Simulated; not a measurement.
Structure of amorphous Si$_{24}$O$_{48}$Ag$_{2}$ (periodic cell):

```yaml
crystal:
  lattice:
    - [10.39174, 0.00000, 0.00000]
    - [0.00000, 10.39174, 0.00000]
    - [0.00000, 0.00000, 10.39174]
  atoms:
    - { symbol: Si, position: [0.17020, 0.68317, 0.78262] }
    - { symbol: Si, position: [0.05419, 0.51802, 0.12600] }
    - { symbol: Si, position: [0.53490, 0.44527, 0.28417] }
    - { symbol: Si, position: [0.79824, 0.48639, 0.01882] }
    - { symbol: Si, position: [0.86370, 0.22963, 0.13020] }
    - { symbol: Si, position: [0.06174, 0.41413, 0.67062] }
    - { symbol: Si, position: [0.40521, 0.05957, 0.61345] }
    - { symbol: Si, position: [0.32178, 0.63051, 0.32875] }
    - { symbol: Si, position: [0.77413, 0.45320, 0.72554] }
    - { symbol: Si, position: [0.95081, 0.89599, 0.75107] }
    - { symbol: Si, position: [0.58444, 0.67510, 0.40053] }
    - { symbol: Si, position: [0.13572, 0.12092, 0.64970] }
    - { symbol: Si, position: [0.16755, 0.27064, 0.16170] }
    - { symbol: Si, position: [0.65928, 0.16761, 0.32959] }
    - { symbol: Si, position: [0.66076, 0.19620, 0.63919] }
    - { symbol: Si, position: [0.58482, 0.98055, 0.10508] }
    - { symbol: Si, position: [0.40543, 0.75557, 0.61567] }
    - { symbol: Si, position: [0.21938, 0.74187, 0.06816] }
    - { symbol: Si, position: [0.81906, 0.71031, 0.55936] }
    - { symbol: Si, position: [0.24534, 0.12345, 0.38774] }
    - { symbol: Si, position: [0.04069, 0.56275, 0.41190] }
    - { symbol: Si, position: [0.77203, 0.07129, 0.89651] }
    - { symbol: Si, position: [0.28282, 0.01346, 0.12480] }
    - { symbol: Si, position: [0.60147, 0.67126, 0.10215] }
    - { symbol: O, position: [0.50514, 0.66613, 0.68365] }
    - { symbol: O, position: [0.22521, 0.25748, 0.30802] }
    - { symbol: O, position: [0.38233, 0.48708, 0.31994] }
    - { symbol: O, position: [0.75396, 0.13347, 0.75217] }
    - { symbol: O, position: [0.23882, 0.15816, 0.07496] }
    - { symbol: O, position: [0.08333, 0.67356, 0.11096] }
    - { symbol: O, position: [0.99638, 0.50391, 0.27265] }
    - { symbol: O, position: [0.73436, 0.47072, 0.87622] }
    - { symbol: O, position: [0.31582, 0.70404, 0.18857] }
    - { symbol: O, position: [0.63806, 0.06354, 0.97832] }
    - { symbol: O, position: [0.13103, 0.53402, 0.74799] }
    - { symbol: O, position: [0.27537, 0.07018, 0.70101] }
    - { symbol: O, position: [0.05787, 0.44830, 0.51688] }
    - { symbol: O, position: [0.68390, 0.15287, 0.48707] }
    - { symbol: O, position: [0.25519, 0.74139, 0.66291] }
    - { symbol: O, position: [0.12838, 0.10356, 0.49195] }
    - { symbol: O, position: [0.02623, 0.02814, 0.71245] }
    - { symbol: O, position: [0.67677, 0.35270, 0.65291] }
    - { symbol: O, position: [0.56607, 0.29285, 0.30338] }
    - { symbol: O, position: [0.01431, 0.24509, 0.16571] }
    - { symbol: O, position: [0.59512, 0.04692, 0.25061] }
    - { symbol: O, position: [0.18024, 0.42138, 0.11233] }
    - { symbol: O, position: [0.80236, 0.17264, 0.26269] }
    - { symbol: O, position: [0.25363, 0.00782, 0.28069] }
    - { symbol: O, position: [0.18040, 0.63472, 0.39387] }
    - { symbol: O, position: [0.76153, 0.62251, 0.08854] }
    - { symbol: O, position: [0.19491, 0.89715, 0.06214] }
    - { symbol: O, position: [0.56194, 0.50381, 0.14345] }
    - { symbol: O, position: [0.95703, 0.48863, 0.00775] }
    - { symbol: O, position: [0.85051, 0.93376, 0.86852] }
    - { symbol: O, position: [0.93360, 0.66618, 0.46029] }
    - { symbol: O, position: [0.37855, 0.12269, 0.47082] }
    - { symbol: O, position: [0.42062, 0.70455, 0.44767] }
    - { symbol: O, position: [0.44129, 0.90780, 0.59890] }
    - { symbol: O, position: [0.86729, 0.84047, 0.63120] }
    - { symbol: O, position: [0.61387, 0.52145, 0.40269] }
    - { symbol: O, position: [0.66373, 0.84674, 0.09282] }
    - { symbol: O, position: [0.91762, 0.39111, 0.72382] }
    - { symbol: O, position: [0.69041, 0.75531, 0.47982] }
    - { symbol: O, position: [0.78361, 0.59331, 0.65603] }
    - { symbol: O, position: [0.12963, 0.27353, 0.68857] }
    - { symbol: O, position: [0.56367, 0.72046, 0.25574] }
    - { symbol: O, position: [0.51780, 0.14497, 0.67863] }
    - { symbol: O, position: [0.04504, 0.77890, 0.79981] }
    - { symbol: O, position: [0.24762, 0.68716, 0.92179] }
    - { symbol: O, position: [0.86842, 0.14758, 0.99532] }
    - { symbol: O, position: [0.77689, 0.35721, 0.10482] }
    - { symbol: O, position: [0.42812, 0.97735, 0.08310] }
    - { symbol: Ag, position: [0.52174, 0.67686, 0.88977] }
    - { symbol: Ag, position: [0.88549, 0.81873, 0.08194] }
```

Methods: PBE, scalar-relativistic without spin-orbit coupling; r2SCAN, scalar-relativistic without spin-orbit coupling; HSE06, scalar-relativistic without spin-orbit coupling. Neutral PBE cell, which sets geometry, pressure and energy: sampling: a 2×2×2 Γ-centred mesh; Fermi-Dirac width 0.02 eV; no spin polarisation. Exact exchange is cut at the faces of this 10 Å cell, which leaves hybrid gaps a finite-size error.

It comes from a melt-quench run on a machine-learned potential (CHGNet), relaxed afterwards by DFT. O atoms were pushed apart during the dynamics, to hinder bonds among them. The hot cell started wider than the set density and was brought back towards it in steps. It is the lowest in DFT energy of 2 quenches. It is a model cell: composition and starting density were chosen by hand, and all elements were melted together. No dispersion term was used. The simulated quench is rapid and tends to freeze in more defects than a deposited or slowly cooled glass has. Values belong to this one cell and scatter from quench to quench. The volume was held where the preparation left it.

### Question
Give the pressure, the energy against reference phases and the spacing of the highest filled and lowest empty levels.

### Answer

| Item | Value |
|---|---|
| Pressure on a 2×2×2 Γ-centred mesh | -0.75 GPa |
| Largest force and stress component on that mesh (the relaxation ran on the zone centre alone) | 0.18 eV/Å and 2.5 GPa |
| Energy relative to alpha cristobalite + fcc Ag (lowest mix at this level among the phases computed, not always the ambient ones) | 0.162 eV/atom |
| Gap between localised states on a 2×2×2 Γ-centred mesh (PBE) | 1.74 eV |
| Gap between localised states at the zone centre (PBE) | 1.88 eV |
| Gap between localised states at the zone centre (r2SCAN) | 2.12 eV |
| Gap between localised states at the zone centre (HSE06) | 2.80 eV |
| Distance between the nearest levels spread over more than a fifth of the atoms or a third of the atoms of their main element (six at least) (PBE, zone centre) | 5.92 eV |

### Question
At PBE and the zone centre, how localised are the states just below and above the Fermi level (participation number: the atoms over which a state spreads)?

### Answer
The highest filled state is spread over 4.2 atoms' worth, largest on Ag73, with weights by element (charge in smoothed Voronoi cells) Ag 0.45, O 0.31, Si 0.24. The lowest empty state is spread over 5.8 atoms' worth, largest on Ag74, with weights by element (charge in smoothed Voronoi cells) O 0.46, Ag 0.42, Si 0.12.

At PBE the levels at both edges of the gap are localised (band-tail or defect states), and the nearest spread-out levels lie 5.9 eV apart at the zone centre.

Cut-offs for bonds: Si-Si 2.60 Å, Si-O 2.06 Å, Si-Ag 2.82 Å, O-O 1.58 Å, O-Ag 2.53 Å, Ag-Ag 3.19 Å. Two cations that share two anions don't count as bonded, nor two that share one unless they lie closer than Si-Si 2.38 Å, Si-Ag 2.74 Å, Ag-Ag 3.10 Å.

Added carriers, by PBE, scalar-relativistic without spin-orbit coupling on the zone centre alone. Charged cells keep the cell fixed and stand in a uniform background, with no image correction, at a width of 0.01 eV; where the count is odd the moment is locked at 1 μB, unless the neutral cell bore moments. Each starts from the undistorted neutral geometry alone. PBE's self-interaction favours spread-out carriers, so it can miss traps that a hybrid finds.

### Question
What happens at PBE when the cell takes an extra electron and the atoms relax?

### Answer
Relaxation lowers the charged cell by 0.50 eV. The largest moves are Ag74 1.36 Å, Si24 0.11 Å, O30 0.09 Å, O51 0.07 Å. The level that holds the added charge spreads over 3.0 atoms' worth, most on Ag74 (weight 0.57): a localised (trapped) carrier, which neighbours of that atom can share. Bonds broken: O50-Ag74, O61-Ag74. Made neutral again at that geometry, the cell lies +0.66 eV from the neutral start.

### Question
What happens at PBE when the cell takes a hole and the atoms relax?

### Answer
Relaxation lowers the charged cell by 0.67 eV. The largest moves are O61 0.40 Å, Ag74 0.28 Å, O66 0.24 Å, Ag73 0.19 Å. The level that was emptied spreads over 5.9 atoms' worth, most on Ag73 (weight 0.34): a localised (trapped) carrier, which neighbours of that atom can share. Bonds broken: O61-Ag74. Bonds formed: O54-Ag74. Made neutral again at that geometry, the cell lies +0.61 eV from the neutral start.
